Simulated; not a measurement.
DFT, PBE, plane waves, the program's default PAW files: diamond-structure Si with 1 P on Si sites, atoms displaced (Si63P), unrelaxed at the host's lattice constant, 64 atoms. Basis and mesh were picked for this test and aren't claimed converged.

```
Property                                                   Result
-----------------------------  ----------------------------------
cell                           10.86, 10.86, 10.86 Å; 90, 90, 90°
distance to the nearest atom                       2.25 to 2.37 Å
task                                                 single point
k mesh                                                      2×2×2
hamiltonian.xc                                                pbe
kind of files                                                 paw
scf.occupations.method                                   gaussian
scf.occupations.width                                     0.05 eV
scf.mixing.algorithm                                      broyden
scf.mixing.beta                                               0.1
output.forces                                                true
memory maximum (--max-ram)                                 200GiB
accuracy                                         medium (default)
basis.precision                                    auto (default)
basis.xc_grid                                         2 (default)
scf.eigensolver.kind                               auto (default)
scf.mixing.preconditioner                          auto (default)
scf.convergence.dr2_threshold                     1e-06 (default)
scf.lower_state_search                            light (default)
k-points after symmetry                                         8
bands at the start                                            193
electrons                                                     257
plane waves at Γ                                            25173
cutoff (eV)                                                   420
FFT grid                                                 75×75×75
symmetry operations                                             1
```

Hardware: AMD EPYC (Zen 5), 96 cores on 1 socket, no SMT, 12 L3 cache groups.

Run on 16 threads, it takes 6.2 s from launch to exit:

```bash
OMP_NUM_THREADS=16 DFT_TIMINGS=1 dft run --backend cpu --threads 16 --max-ram 200GiB --events-out run.ndjson --runs-dir run.runs --progress --plain run.yaml
```

From its output:

```
precision: basis.precision auto
Crystal: 64 atoms, lattice volume = 1281.532 Å³
Basis set: ecut = 420 eV, 25173 PW (Γ), exchange–correlation on 150×150×150 points (8 copies of the dense FFT grid, shifted against one another)
Bands: 193, of which v1, the nominal top of the filled ones, is band 129 counted from 1 (128 counted from 0)
Symmetry: 1 space group operations
k-points: 8
Initial density: superposition of atomic densities (neutral atoms: chi_scale 0, normalization atom), corrected by the library's trained network
Initial wavefunctions: pseudopotential atomic-orbital guess
Eigensolver: davidson (7 slots)
Real-arithmetic eigensolve: used at every k-point from the start
Memory: 10.62 GiB modelled of 181.82 GiB budget (scf loop, 6 %)
Memory: 2.14 GiB modelled of 181.82 GiB budget (cold-start seed, 1 %)
Memory: 5.77 GiB modelled of 181.82 GiB budget (energy derivatives, 3 %)
all-band conjugate gradients solve this SCF's bands
preconditioner: auto → Kerker
...
── phase timings ───────────────────────
phase                  total
diag                  4.616s
density               0.324s
complement_search     0.304s
forces                0.236s
potential             0.147s
mixing                0.026s
xc_out                0.007s
energy_assemble       0.004s
fermi                 0.002s
energy                0.002s
paw_out               0.001s
hubbard               0.000s
work_function         0.000s
efg                   0.000s
charged_cell          0.000s
Σ                     5.669s
```

Each time is the median wall time of two to five repeats, run one at a time on the otherwise empty machine; start-up is included. Processes are pinned to neighbouring cores unless said otherwise. The times hold for this build (release build for x86-64 with AVX-512, one process with threads). Scratch files lie in a memory file system.

Question: What holds this run back, and which change relieves it on the same cores with the result kept within 1.0 meV/atom in energy, 10 meV/Å in forces (largest component)?

Answer: The largest part is band solves (diag), 75 % of the time from launch to exit. The iterations made 28398 applications of H to a band, on 8 k-points in 7 slots. One change that relieves it (others may too): going from scf.mixing.algorithm = broyden, scf.mixing.beta = 0.1, scf.mixing.preconditioner = auto (default) to scf.mixing.algorithm = auto (default), scf.mixing.beta = not set, scf.mixing.preconditioner = local_kerker, one of the fastest among the values tried that keep the result: 6.2 s to 4.6 s (1.4× as fast). The largest move is in band solves (diag): 4.6 s to 3.3 s. The band solves carry the change: the iterations make 28398 against 21487 applications of H to a band, at 0.16 against 0.15 ms of diag time each. What the program resolved moves too: family of the mixer from Broyden to MSR1, family of the preconditioner from Kerker to local-Kerker. SCF iterations go from 10 to 6; applications of H to a band go from 28782 to 21871. These two results differ by: energy under 0.001 meV/atom, forces (largest component) 0.056 meV/Å. Others tried: scf.mixing.preconditioner = auto (default), scf.mixing.algorithm = broyden, scf.mixing.beta = 0.7 (4.6 s); scf.mixing.preconditioner = kerker_dos, scf.mixing.algorithm = auto (default), scf.mixing.beta = not set (4.7 s); scf.mixing.preconditioner = auto (default), scf.mixing.algorithm = broyden, scf.mixing.beta = 1 (4.7 s); scf.mixing.preconditioner = kerker, scf.mixing.algorithm = broyden, scf.mixing.beta = not set, scf.mixing.q_tf = 1.5 1/Å (4.7 s); scf.mixing.preconditioner = auto (default), scf.mixing.algorithm = anderson, scf.mixing.beta = not set (4.9 s); scf.mixing.preconditioner = auto (default), scf.mixing.algorithm = anderson, scf.mixing.beta = not set, scf.mixing.ndim = 4 (4.9 s); scf.mixing.preconditioner = auto (default), scf.mixing.algorithm = msr1, scf.mixing.beta = not set (4.9 s); scf.mixing.preconditioner = auto (default), scf.mixing.algorithm = auto (default), scf.mixing.beta = not set (4.9 s); scf.mixing.preconditioner = auto (default), scf.mixing.algorithm = auto (default), scf.mixing.beta = not set, scf.mixing.ndim = 4 (4.9 s); scf.mixing.preconditioner = auto (default), scf.mixing.algorithm = auto (default), scf.mixing.beta = not set, scf.mixing.ndim = 16 (4.9 s); scf.mixing.preconditioner = kerker, scf.mixing.algorithm = broyden, scf.mixing.beta = not set (4.9 s); scf.mixing.preconditioner = auto (default), scf.mixing.algorithm = broyden, scf.mixing.beta = not set (4.9 s); scf.mixing.preconditioner = auto (default), scf.mixing.algorithm = anderson, scf.mixing.beta = not set, scf.mixing.ndim = 16 (4.9 s); scf.mixing.preconditioner = kerker, scf.mixing.algorithm = broyden, scf.mixing.beta = not set, scf.mixing.q_tf = 0.5 1/Å (4.9 s); scf.mixing.preconditioner = kerker, scf.mixing.algorithm = auto (default), scf.mixing.beta = not set (4.9 s); scf.mixing.preconditioner = ldos, scf.mixing.algorithm = auto (default), scf.mixing.beta = not set (5.1 s); scf.mixing.preconditioner = resta, scf.mixing.algorithm = auto (default), scf.mixing.beta = not set (5.6 s); scf.mixing.preconditioner = none, scf.mixing.algorithm = auto (default), scf.mixing.beta = not set (5.6 s); scf.mixing.preconditioner = auto (default), scf.mixing.algorithm = broyden, scf.mixing.beta = 0.3 (5.7 s); scf.mixing.preconditioner = none, scf.mixing.algorithm = broyden, scf.mixing.beta = not set (5.9 s); scf.mixing.preconditioner = auto (default), scf.mixing.algorithm = anderson, scf.mixing.beta = not set, scf.mixing.ndim = 1 (7.4 s).

Keys are those of the program.
